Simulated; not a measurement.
# The (210) surface of rock-salt HfN in its 1x1 cell (cut with top plane Hf + N, bottom plane Hf + N), outermost plane spacing 1.02 Å in the ideal cut

Calculation: PBE (plane waves to 420 eV, PAW).

Model: 22-atom slab, Hf11N11, 10.2 Å thick at the start (thin: gaps and levels are the slab's own), 9x8x1 mesh, Fermi-Dirac 0.1 eV, dipole correction, all atoms relaxed; held to the part of the start's symmetry that mesh and held atoms allow; no spin, no spin-orbit, no U.

| Item | Value |
|---|---|
| surface energy (mean of both faces) | 2.09 J/m² |
| surface energy before relaxation | 2.41 J/m² |
| work function of the top face | 2.89 eV |
| energy released by relaxation | 0.91 eV |
| cost | around 40 core-minutes (rough) |
